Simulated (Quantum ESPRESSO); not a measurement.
Quantum ESPRESSO run on ZnS (P6_3mc, 28 atoms in the cell): self-consistent single point.

Method of the run: PBE, PSlibrary PAW (PBE) pseudopotentials (plane waves; Quantum ESPRESSO).

```xyz
28
Lattice="3.7606 0.0000 0.0000 -1.8803 3.2568 0.0000 0.0000 0.0000 43.0595" Properties=species:S:1:pos:R:3 pbc="T T T"
Zn     1.8803     1.0856     3.0788
Zn     0.0000     2.1712    24.6085
Zn     0.0000     0.0000    27.6830
Zn     0.0000     0.0000     6.1532
Zn     0.0000     2.1712    33.8319
Zn     1.8803     1.0856    12.3021
Zn     0.0000     0.0000    15.3809
Zn     0.0000     0.0000    36.9106
Zn     1.8803     1.0856    39.9851
Zn     0.0000     2.1712    18.4553
Zn     0.0000     2.1712     9.2277
Zn     1.8803     1.0856    30.7574
Zn     0.0000     2.1712     0.0000
Zn     1.8803     1.0856    21.5298
S      0.0000     2.1712    20.7547
S      1.8803     1.0856    42.2844
S      0.0000     2.1712     2.3080
S      1.8803     1.0856    23.8377
S      1.8803     1.0856    14.6101
S      0.0000     2.1712    36.1398
S      0.0000     0.0000    17.6845
S      0.0000     0.0000    39.2143
S      1.8803     1.0856    33.0611
S      0.0000     2.1712    11.5313
S      0.0000     0.0000     8.4569
S      0.0000     0.0000    29.9866
S      1.8803     1.0856     5.3824
S      0.0000     2.1712    26.9122
```

Reference input (self-consistent single point, DFT, PBE, plane waves, PSlibrary PAW (PBE) pseudopotentials): ecutwfc = 50 Ry; ecutrho = 300 Ry; occupations = fixed; potentials = {Zn: Zn.pbe-dn-kjpaw_psl.1.0.0.UPF, S: S.pbe-n-kjpaw_psl.1.0.0.UPF}; K_POINTS = automatic 4 4 1 0 0 0; nbnd = 132; conv_thr = 1e-09 Ry; mixing_beta = 0.5. This run's input differs from it in these lines:

```diff
@@ -12,4 +12,4 @@
  ntyp = 2
- ecutwfc = 50
- ecutrho = 300
+ ecutwfc = 65
+ ecutrho = 390
  occupations = 'fixed'
```

Log, with long lists cut:

```
     Self-consistent Calculation

     iteration #  1     ecut=    65.00 Ry     beta= 0.50

     Threshold (ethr) on eigenvalues was too large:
     Diagonalizing with lowered threshold

     total energy              =   -4341.68772368 Ry
     estimated scf accuracy    <       0.79400627 Ry

     iteration #  2     ecut=    65.00 Ry     beta= 0.50

     total energy              =   -4341.82091740 Ry
     estimated scf accuracy    <       0.05706259 Ry

     iteration #  3     ecut=    65.00 Ry     beta= 0.50
     c_bands:  1 eigenvalues not converged
     c_bands:  1 eigenvalues not converged
     c_bands:  1 eigenvalues not converged

     total energy              =   -4341.83468426 Ry
     estimated scf accuracy    <       0.01457558 Ry

   [... 9 blocks of this kind left out ...]

     iteration # 13     ecut=    65.00 Ry     beta= 0.50

     total energy              =   -4341.83676659 Ry
     estimated scf accuracy    <          1.1E-09 Ry

     iteration # 14     ecut=    65.00 Ry     beta= 0.50
     End of self-consistent calculation

     highest occupied, lowest unoccupied level (ev):     6.4550    8.7587

!    total energy              =   -4341.83676659 Ry
     estimated scf accuracy    <          3.8E-10 Ry

     convergence has been achieved in  14 iterations

     Forces acting on atoms (cartesian axes, Ry/au):

     atom    1 type  1   force =     0.00000000    0.00000000    0.00088296
     atom    2 type  1   force =     0.00000000   -0.00000000    0.00088296
     atom    3 type  1   force =     0.00000000    0.00000000    0.00032772
     atom    4 type  1   force =     0.00000000    0.00000000    0.00032772
     atom    5 type  1   force =     0.00000000    0.00000000    0.00142354
   [... 19 lines left out ...]
     atom   25 type  2   force =     0.00000000    0.00000000   -0.00032996
   [... lines left out ...]

     Total force =     0.004007     Total SCF correction =     0.000041

          total   stress  (Ry/bohr**3)                   (kbar)     P=       55.82
   0.00039152   0.00000000   0.00000000           57.59        0.00        0.00
   0.00000000   0.00039152   0.00000000            0.00       57.59        0.00
   0.00000000   0.00000000   0.00035533            0.00        0.00       52.27

   JOB DONE.
```

The run converged in 14 iterations. Against the reference run the free energy falls by 24.7 meV/atom, the pressure goes from 4.80 to 5.58 GPa, the largest force stays at 0.040 eV/Å and the gap on the mesh hardly changes (2.301 to 2.304 eV).

The starting cell comes from a database of computed structures (which also holds hypothetical and non-ambient phases and stackings), without a prior relaxation at this level. Its lattice was rescaled by a random factor within 2.5 % of one.

Cost on one core of a shared machine: roughly 10 min.
